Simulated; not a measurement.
Unnamed-code run on MnCl2 (R-3m, 3 atoms in the cell): self-consistent single point

Method: PBEsol, PAW files made with PBE (plane waves; the unnamed code).

The input file:

Unnamed-code input:
```yaml
crystal:
  lattice:
    - [1.890039, 1.091214, 6.222837]
    - [-1.890039, 1.091214, 6.222837]
    - [0.000000, -2.182429, 6.222837]
  atoms:
    - { symbol: Mn, position: [0.000000, 0.000000, 0.000000], spin: 4.0 }
    - { symbol: Cl, position: [0.742800, 0.742800, 0.742800] }
    - { symbol: Cl, position: [0.257200, 0.257200, 0.257200] }
kpoints:
  mp_grid: { grid: [7, 7, 7] }
hamiltonian:
  xc: pbesol
  pseudopotentials: { paw: { folder: ./paw }, kind: paw }
magnetization:
  spin_polarized: true
scf:
  occupations: { method: fermi_dirac, width: 0.0007 Ry }
output:
  forces: true
  eigenvalues: true
  stress: true
```

The program printed (abridged):

```
WARN basis.ecutwfc = 420 eV, the default
basis.fft_grid_basis auto: the FFT boxes are laid along the combinations [[1, 0, -1], [0, 1, -1], [0, 0, 1]] of the cell's own vectors, 3.780, 3.780 and 6.594 …
Pseudopotentials: kind: paw
Pseudopotential: Mn, paw, valence charge 15
Pseudopotential: Cl, paw, valence charge 7
Crystal: 3 atoms, lattice volume = 77.005 Å³
Basis set: ecut = 420 eV, 1497 PW (Γ), FFT grids on a1−a3, a2−a3, a3, exchange–correlation on 54×54×90 points (8 copies of the dense FFT grid, shifted against one another)
Bands: 21, of which v1, the nominal top of the filled ones, is band 15 counted from 1 (14 counted from 0)
Symmetry: 12 space group operations
Space group: R-3m (ITA 166), of the structure as read, at distance tolerance 4.3e-5 Å
Magnetic group: BNS 166.97 (UNI 1327), of the structure as read, at distance tolerance 4.3e-5 Å
k-points: 44 of 343
PAW frozen core: Mn, regenerated for the run's functional, and the local potential with it
PAW frozen core: Cl, regenerated for the run's functional, and the local potential with it
Initial density: superposition of atomic densities (chi_scale 0.1, normalization cell, long waves kept (reshape's long-wave potential 0.27 eV rms))
Starting moments: Σ|m| = 4 μB on 1 of 3 sites
Initial wavefunctions: pseudopotential atomic-orbital guess
Eigensolver: davidson
Functional: x = pbesol(κ = 0.804, μ = 0.12345679012345678), c = pbesol(β = 0.046)
SCF iter   1: F=—  HF=-5995.796252 eV  |F-HF|=—  |Δ(HF+E_count)|=         —  Δρ=9.62e-2 (↑9.62e-2 ↓7.14e-2)  dr2=2.90e1  dr2_m=2.49e-1  M=4.449 μB ∫|m|=4.449 μB  β_m=0.30  ethr=3.10e-3  ⟨swp⟩=6.9  Hψ=9751  notcnv=0
Mixer restart at iter 1: flushing history
all-band conjugate gradients solve this SCF's bands
preconditioner: auto → Kerker (q_TF=auto, 2.318 Å⁻¹)
spin=Collinear: Kerker preconditioning applied to the charge; magnetization (m = ρ↑ − ρ↓) channel mixes plain (no charge-response kernel on spin).
SCF iter   2: F=—  HF=-5994.390092 eV  |F-HF|=—  |Δ(HF+E_count)|=    1.41e0  Δρ=5.05e-2 (↑5.05e-2 ↓2.00e-2)  dr2=4.70e0  dr2_m=5.98e-1  M=5.000 μB ∫|m|=5.000 μB  β_m=0.37  ethr=3.10e-3  ⟨swp⟩=3.1  Hψ=4735  notcnv=0  defer=102
preconditioner: auto → none
SCF iter   3: F=—  HF=-5993.284047 eV  |F-HF|=—  |Δ(HF+E_count)|=    1.11e0  Δρ=1.92e-2 (↑1.92e-2 ↓1.72e-2)  dr2=1.42e-1  dr2_m=1.99e-1  M=5.000 μB ∫|m|=5.000 μB  β_m=0.46  ethr=3.10e-3  ⟨swp⟩=3.2  Hψ=3753  notcnv=0  defer=164
SCF iter   4: F=—  HF=-5993.120088 eV  |F-HF|=—  |Δ(HF+E_count)|=         —  Δρ=8.97e-3 (↑6.31e-3 ↓8.97e-3)  dr2=1.70e-2  dr2_m=3.62e-2  M=5.000 μB ∫|m|=5.000 μB  β_m=0.46  ethr=4.90e-4  ⟨swp⟩=2.6  Hψ=3523  notcnv=0  defer=169
Mixer restart at iter 4: flushing history
SCF iter   5: F=—  HF=-5993.166385 eV  |F-HF|=—  |Δ(HF+E_count)|=   4.63e-2  Δρ=6.27e-3 (↑3.84e-3 ↓6.27e-3)  dr2=8.42e-3  dr2_m=1.68e-2  M=5.000 μB ∫|m|=5.000 μB  β_m=0.71  ethr=5.85e-5  ⟨swp⟩=3.2  Hψ=3721  notcnv=0  defer=168
SCF iter   6: F=—  HF=-5993.218787 eV  |F-HF|=—  |Δ(HF+E_count)|=   5.24e-2  Δρ=2.88e-3 (↑2.88e-3 ↓1.91e-3)  dr2=4.81e-3  dr2_m=3.59e-3  M=5.000 μB ∫|m|=5.000 μB  β_m=0.81  ethr=2.90e-5  ⟨swp⟩=4.0  Hψ=4675  notcnv=0  defer=168
SCF iter   7: F=—  HF=-5993.223029 eV  |F-HF|=—  |Δ(HF+E_count)|=   4.24e-3  Δρ=2.14e-3 (↑2.14e-3 ↓1.08e-3)  dr2=6.60e-3  dr2_m=2.62e-4  M=5.000 μB ∫|m|=5.000 μB  β_m=0.66  ethr=1.66e-5  ⟨swp⟩=3.0  Hψ=4254  notcnv=0  defer=168
SCF iter   8: F=—  HF=-5993.220581 eV  |F-HF|=—  |Δ(HF+E_count)|=   2.45e-3  Δρ=4.41e-4 (↑4.41e-4 ↓2.06e-4)  dr2=2.24e-4  dr2_m=1.40e-5  M=5.000 μB ∫|m|=5.000 μB  β_m=0.58  ethr=1.66e-5  ⟨swp⟩=3.0  Hψ=3901  notcnv=0  defer=168
SCF iter   9: F=—  HF=-5993.220539 eV  |F-HF|=—  |Δ(HF+E_count)|=   4.26e-5  Δρ=9.33e-5 (↑9.33e-5 ↓4.60e-5)  dr2=8.34e-6  dr2_m=1.93e-6  M=5.000 μB ∫|m|=5.000 μB  β_m=0.61  ethr=7.72e-7  ⟨swp⟩=2.1  Hψ=3277  notcnv=0  defer=168
SCF iter  10: F=—  HF=-5993.220545 eV  |F-HF|=—  |Δ(HF+E_count)|=   6.89e-6  Δρ=3.84e-5 (↑3.84e-5 ↓1.68e-5)  dr2=1.74e-6  dr2_m=2.73e-7  M=5.000 μB ∫|m|=5.000 μB  β_m=0.74  ethr=2.88e-8  ⟨swp⟩=2.4  Hψ=2755  notcnv=0  defer=168
SCF iter  11: F=—  HF=-5993.220547 eV  |F-HF|=—  |Δ(HF+E_count)|=   1.92e-6  Δρ=4.00e-6 (↑2.79e-6 ↓4.00e-6)  dr2=2.07e-8  dr2_m=5.97e-9  M=5.000 μB ∫|m|=5.000 μB  β_m=0.76  ethr=5.99e-9  ⟨swp⟩=2.1  Hψ=2694  notcnv=0  defer=168
SCF iter  12: F=-5993.220547 eV  HF=-5993.220547 eV  |F-HF|=3.09e-9  |Δ(HF+E_count)|=   1.18e-9  Δρ=1.42e-6 (↑1.14e-6 ↓1.42e-6)  dr2=4.78e-9  dr2_m=4.93e-10  M=5.000 μB ∫|m|=5.000 μB  ethr=7.16e-11  ⟨swp⟩=5.7  Hψ=8601  notcnv=0
SCF 1 converged in 12 iterations: F = -5993.220547 eV  dr2 = 4.78e-9
the search or the solves at the SCF's close seem to have found levels that the self-consistency loop had missed (the run counts 1) …
SCF converged after 12 iterations
Magnetization: 5.0000 μB (17.0000 up, 12.0000 down)
Absolute magnetization: 5.0000 μB (∫|ρ↑−ρ↓|, with the PAW one-centre terms)
Spin contamination: 0.0068 ħ² per cell (⟨S²⟩ above its minimum at these occupations)
Per-site moments (μB) at R_I (Å): [(4.4309846661633525, 1.0743291437731124), (0.10255029993623395, 1.0743291437731124), (0.1025502999362342, 1.0743291437731124)]
Free energy (F): -5993.220547 eV
Harris-Foulkes:  -5993.220547 eV  (|F-HF|=3.09e-9)
Internal energy: -5993.220547 eV  (E = F + TS)
E sigma→0 (E₀):  -5993.220547 eV
Fermi energy:    4.277690 eV
--- Per-component energies (eV) ---
  E_band       = -442.542885
  E_kinetic    = 613.663894
  E_local      = -4051.672955  (includes V_loc(G=0)·N_el)
  E_nonlocal   = 534.210699
  E_hartree    = 1595.215638
  E_xc         = -315.979382
  E_vxc        = -364.302156  (∫ρ·V_xc dr)
  E_paw        = -2587.479638  (= ΣΔE_a)
  E_vpaw       = -364.878127  (= ΣTr[D̂ρ^β])
  E_aug_tail   = 0.000310  (compensation charges beyond the density's cutoff)
  E_ewald      = -1781.505629
  E_core_change = 0.326515  (= ΣΔE_core)
  E_smearing   = -0.000000  (= −TS)
  E_closure    = 0.000000  (closes the sum)
  Σ components = -5993.220547   (vs F -5993.220547, Δ=0.00e0)
--- Forces (eV/Å), atoms counted from 1 ---
  atom   1  Mn     0.00000000     0.00000000    -0.00000000
  atom   2  Cl     0.00000000     0.00000002    -0.63256531
  atom   3  Cl     0.00000000    -0.00000002     0.63256531
  max |Σ_I F_I| component: 1.11e-16 eV/Å
--- Stress (GPa, compression-positive) ---
       -4.702128       0.000000       0.000000
        0.000000      -4.702128      -0.000000
       -0.000000      -0.000000      -3.714088
  P = ⅓ Tr σ = -4.3728 GPa (-43.728 kbar)
  The stress holds the Pulay correction. Without it, at fixed plane waves, as pw.x and ABINIT print it: P = -4.4060 GPa
--- Band table (eV; the first three rows and the last of 88) ---
  k-point 0 ↑: bands = ["-77.2433", "-46.1324", "-46.1111", "-46.1111", "-11.6485", "-11.0081", "-1.3416", "-0.3090", "-0.3090", "1.3683", "1.3683", "1.5114", "1.5114", "1.7065", "1.7453", "3.3033", "3.3033", "6.4557", "8.4489", "11.5721", "11.5721"]
  k-point 1 ↑: bands = ["-77.2432", "-46.1323", "-46.1119", "-46.1113", "-11.5584", "-10.9892", "-1.1924", "-0.4277", "-0.2668", "0.6394", "1.0057", "1.4779", "1.6525", "1.7760", "1.9308", "3.0536", "3.2334", "7.1255", "9.1335", "10.7298", "11.9048"]
  k-point 2 ↑: bands = ["-77.2431", "-46.1321", "-46.1137", "-46.1118", "-11.3357", "-10.9555", "-1.0032", "-0.5965", "-0.1969", "-0.1915", "0.7054", "1.1383", "1.4830", "1.8029", "1.9384", "2.9254", "3.1734", "8.1366", "9.5636", "10.9951", "12.1555"]
  k-point 43 ↓: bands = ["-72.3883", "-41.3513", "-41.3388", "-41.3379", "-11.3212", "-10.9325", "-0.3381", "0.3277", "0.8012", "1.1771", "1.3518", "1.4613", "5.4908", "5.6620", "5.8285", "6.3108", "6.4733", "8.8260", "9.6802", "11.8548", "12.1856"]
```

The run converged in 12 iterations.

The starting cell comes from a database of computed structures (which also holds hypothetical and non-ambient phases and stackings), without a prior relaxation at this level. Its lattice was rescaled by a random factor within 2.5 % of one. With one magnetic atom in the cell only a parallel order is possible. With a pressure of about -4 GPa the cell is away from its equilibrium volume at this level. The unnamed code's pressure includes its estimate of the finite-basis (Pulay) stress.
